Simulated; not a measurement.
Base system: SnS (space group Cmcm, No. 63; a = 4.055 Å, b = 11.347 Å, c = 4.060 Å; a molecular crystal).

Computed with Kohn–Sham DFT with the PBE-D3(BJ) functional, run with PAW and 420 eV plane waves, no spin-orbit coupling, earlier PAW set.

One change was made to it. Results:

```
quantity                             base       after
-----------------------------  ----------  ----------
band gap                          0.18 eV        zero
shortest interatomic distance     2.599 Å     2.545 Å
density                        5.36 g/cm³  6.55 g/cm³
```

Task: Name the change that was made.
A) pressure 30 GPa
B) pressure 100 GPa
C) pressure 15 GPa
D) pressure 7 GPa
E) pressure −2 GPa

Result: C, pressure 15 GPa. For comparison, the shortest interatomic distance in the other runs: pressure −2 GPa gives 2.600 Å; pressure 30 GPa gives 2.487 Å; pressure 7 GPa gives 2.575 Å; pressure 100 GPa gives 2.320 Å.

The mesh was chosen for an insulator and is coarse for the gapless case. From pressure 100 GPa on, the axis ratios lie over 15 % from the base's, so the cell there is far from its starting form. Load acts through the strain it causes; cell and atoms are relaxed under it. No phonon test of stability was made. No other phases were tried under pressure. The final runs are not spin-polarised. The D3 term's C6 switches between coordination references near this geometry, which can add small steps to energies. The zero or small gap of SnS can change with the level of theory.
